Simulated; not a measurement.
Starting geometry of a relaxation of a model of amorphous Co₂₄Ti₂₄, as a machine-learned potential (CHGNet) left it. It is a model cell: composition and starting density were chosen by hand, and all elements were melted together.

```yaml
crystal:
  lattice:
    - [8.68521, 0.00000, 0.00000]
    - [0.00000, 8.68521, 0.00000]
    - [0.00000, 0.00000, 8.68521]
  atoms:
    - { symbol: Co, position: [0.78865, 0.72268, 0.58970] }
    - { symbol: Co, position: [0.94954, 0.13502, 0.64447] }
    - { symbol: Co, position: [0.87025, 0.06926, 0.19498] }
    - { symbol: Co, position: [0.39013, 0.34803, 0.69279] }
    - { symbol: Co, position: [0.19968, 0.05813, 0.72845] }
    - { symbol: Co, position: [0.33030, 0.94599, 0.28036] }
    - { symbol: Co, position: [0.56329, 0.25906, 0.43949] }
    - { symbol: Co, position: [0.72733, 0.87308, 0.02275] }
    - { symbol: Co, position: [0.83887, 0.38277, 0.94247] }
    - { symbol: Co, position: [0.37953, 0.84170, 0.71877] }
    - { symbol: Co, position: [0.68014, 0.13405, 0.98597] }
    - { symbol: Co, position: [0.16323, 0.80531, 0.89275] }
    - { symbol: Co, position: [0.67893, 0.48033, 0.57866] }
    - { symbol: Co, position: [0.19124, 0.49814, 0.26860] }
    - { symbol: Co, position: [0.90288, 0.54134, 0.17983] }
    - { symbol: Co, position: [0.22796, 0.74643, 0.45615] }
    - { symbol: Co, position: [0.54043, 0.36590, 0.93279] }
    - { symbol: Co, position: [0.19300, 0.05527, 0.05736] }
    - { symbol: Co, position: [0.43551, 0.69291, 0.23923] }
    - { symbol: Co, position: [0.67652, 0.56514, 0.33645] }
    - { symbol: Co, position: [0.94764, 0.43336, 0.68119] }
    - { symbol: Co, position: [0.64555, 0.61257, 0.04983] }
    - { symbol: Co, position: [0.08315, 0.53916, 0.97750] }
    - { symbol: Co, position: [0.75810, 0.00120, 0.48406] }
    - { symbol: Ti, position: [0.55444, 0.60334, 0.77866] }
    - { symbol: Ti, position: [0.53125, 0.77992, 0.48395] }
    - { symbol: Ti, position: [0.80892, 0.79492, 0.27609] }
    - { symbol: Ti, position: [0.40158, 0.06798, 0.53944] }
    - { symbol: Ti, position: [0.94844, 0.02693, 0.92951] }
    - { symbol: Ti, position: [0.67225, 0.35034, 0.16741] }
    - { symbol: Ti, position: [0.98571, 0.57701, 0.44804] }
    - { symbol: Ti, position: [0.84028, 0.27211, 0.42720] }
    - { symbol: Ti, position: [0.13463, 0.29973, 0.84516] }
    - { symbol: Ti, position: [0.16220, 0.29597, 0.51737] }
    - { symbol: Ti, position: [0.13194, 0.76224, 0.16636] }
    - { symbol: Ti, position: [0.02717, 0.86271, 0.63186] }
    - { symbol: Ti, position: [0.70609, 0.25676, 0.72593] }
    - { symbol: Ti, position: [0.44012, 0.83794, 0.00782] }
    - { symbol: Ti, position: [0.22109, 0.59854, 0.70896] }
    - { symbol: Ti, position: [0.41142, 0.48702, 0.44045] }
    - { symbol: Ti, position: [0.41832, 0.12448, 0.88748] }
    - { symbol: Ti, position: [0.87179, 0.66379, 0.87402] }
    - { symbol: Ti, position: [0.67249, 0.92906, 0.74332] }
    - { symbol: Ti, position: [0.34679, 0.51753, 0.03228] }
    - { symbol: Ti, position: [0.07858, 0.02491, 0.36839] }
    - { symbol: Ti, position: [0.34673, 0.23456, 0.20900] }
    - { symbol: Ti, position: [0.03313, 0.29708, 0.15370] }
    - { symbol: Ti, position: [0.59388, 0.02841, 0.24814] }
```

Level of theory: PBE, scalar-relativistic without spin-orbit coupling (plane waves to 420 eV, PAW). Sampling: one k-point at (1/4, 1/4, 1/4); Fermi-Dirac width 0.1 eV; collinear spin, started from moments on atoms; no Hubbard U, moments started parallel, and no other order was tried (at the end a net moment of 0.5 μB, the largest part, 0.3 μB, on Co22: the starting moments almost vanished). One k-point is coarse where levels lie close to the Fermi energy, as here: forces can move by some tenths of an eV/Å on a denser mesh. The cell may change its volume and shape.

Bonds are counted up to Co-Co 3.04 Å, Co-Ti 3.00 Å, Ti-Ti 3.52 Å.

Q: What does the relaxation do?

A: The energy falls by 28 meV/atom in 17 steps, and the largest force component goes from 0.64 to 0.014 eV/Å. The calculation finished and met its thresholds. The volume changes by -0.4 %, to 652.8 Å³ (the energy change holds a step of up to some meV/atom where a fresh plane-wave basis is taken at the new cell). Stress components of up to 0.0 GPa stay. Mean coordination at one set of cut-offs (metal atoms count anions alone where O, N, F or Cl are present): Co 10.58 to 10.50, Ti 13.33 to 13.42.

Q: Which 12 atoms move most, and how (Å, apart from the cell's own change and a common shift)?

A: 
| atom | dx | dy | dz |
|---|---|---|---|
| Co17 | 0.62 | 0.33 | -0.27 |
| Co9 | 0.36 | -0.45 | -0.13 |
| Ti41 | 0.17 | 0.41 | 0.28 |
| Co22 | -0.26 | 0.15 | 0.24 |
| Ti46 | -0.13 | 0.03 | 0.31 |
| Ti37 | -0.02 | -0.29 | -0.17 |
| Co5 | 0.16 | -0.14 | 0.26 |
| Co13 | -0.02 | -0.08 | 0.30 |
| Ti25 | -0.17 | 0.22 | -0.03 |
| Ti39 | -0.24 | -0.05 | -0.01 |
| Ti40 | -0.04 | 0.19 | 0.14 |
| Co15 | -0.13 | 0.07 | -0.17 |
